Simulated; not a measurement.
System: ScB (model structure, started from the rocksalt type, Fm-3m, No. 225, 2 atoms in the cell). Method: HSE06 (plane waves, PAW).

The input as run:

Input:
```yaml
crystal:
  lattice:
    - [0.0, 2.4436266112, 2.4436266112]
    - [2.4436266112, 0.0, 2.4436266112]
    - [2.4436266112, 2.4436266112, 0.0]
  atoms:
    - { symbol: B, position: [0.0, 0.0, 0.0] }
    - { symbol: Sc, position: [0.5, 0.5, 0.5] }
basis:
  ecutwfc: 460
  ecutrho_ratio: 4
  xc_grid: 2
kpoints:
  mp_grid: { grid: [10, 10, 10] }
hamiltonian:
  xc: hse06
  dispersion: none
  pseudopotentials: { kind: paw }
scf:
  occupations: { method: fermi_dirac, width: 0.05 }
  convergence: { dr2_threshold: 0.0000000002 }
output:
  forces: true
  stress: true
  eigenvalues: true
```

How many irreducible k-points, plane waves at Γ does the program set up, and what pressure does the run end with?

47 irreducible k-points, 645 plane waves at Γ; P = 3.34 GPa, so the cell is compressed on average and its volume would grow at this level.

Output (set-up and result lines):

```
WARN output.stress: scf.exx.energy_threshold = 1e-6 eV is looser than the 2e-8 eV advised for a stress under a hybrid functional (1e-8 eV for each atom of the …
Crystal: 2 atoms, lattice volume = 29.183 Å³
Basis set: ecut = 460 eV, 645 PW (Γ), exchange–correlation on 50×50×50 points (8 copies of the dense FFT grid, shifted against one another)
Bands: 11, of which v1, the nominal top of the filled ones, is band 7 counted from 1 (6 counted from 0)
Symmetry: 48 space group operations
Space group: Fm-3m (ITA 225), of the structure as read, at distance tolerance 3.1e-5 Å
k-points: 47 of 1000
SCF iter   1: F=—  HF=-2291.314585 eV  |F-HF|=—  |Δ(HF+E_count)|=         —  Δρ=2.14e-3  dr2=1.90e-3
SCF iter   2: F=—  HF=-2291.314593 eV  |F-HF|=—  |Δ(HF+E_count)|=   7.67e-6  Δρ=1.06e-3  dr2=4.23e-4
  ...
SCF 1 converged in 7 iterations: F = -2291.314572 eV  dr2 = 1.48e-10
Crystal: 2 atoms, lattice volume = 29.183 Å³
Initial density: handed on by an earlier stage of this run
Crystal: 2 atoms, lattice volume = 29.183 Å³
SCF iter   7: F=—  HF=-2291.356063 eV  |F-HF|=—  |Δ(HF+E_count)|=   2.42e-9  Δρ=7.27e-7  dr2=2.01e-10
SCF iter   8: F=-2291.356063 eV  HF=-2291.356063 eV  |F-HF|=9.09e-13  |Δ(HF+E_count)|=  5.37e-11  Δρ=2.05e-8  dr2=4.36e-11
SCF 3 converged in 8 iterations: F = -2291.356063 eV  dr2 = 4.36e-11
Free energy (F): -2291.356064 eV
Internal energy: -2291.333809 eV  (E = F + TS)
E sigma→0 (E₀):  -2291.344936 eV
Fermi energy:    9.403943 eV
--- Forces (eV/Å), atoms counted from 1 ---
  atom   1  B     -0.00000000     0.00000000     0.00000000
  atom   2  Sc     0.00000000     0.00000000     0.00000000
--- Stress (GPa, compression-positive) ---
        3.336501      -0.000000      -0.000000
       -0.000000       3.336501      -0.000000
        0.000000       0.000000       3.336501
  P = ⅓ Tr σ = 3.3365 GPa (33.365 kbar)
```

The PAW data were made under PBE.

Note: the run ends metallic, with no gap on its k-mesh. Note: the relaxation could raise the start's symmetry but not lower it, so the cell can be a saddle point. Note: cell and atoms aren't relaxed at this level (pressure 3.3 GPa).

Computing time: around 3 core-minutes (rough).

A model structure was made by putting elements into a prototype or built by hand; it is no filed structure, need not be a known phase, and can be a saddle point held by its symmetry.
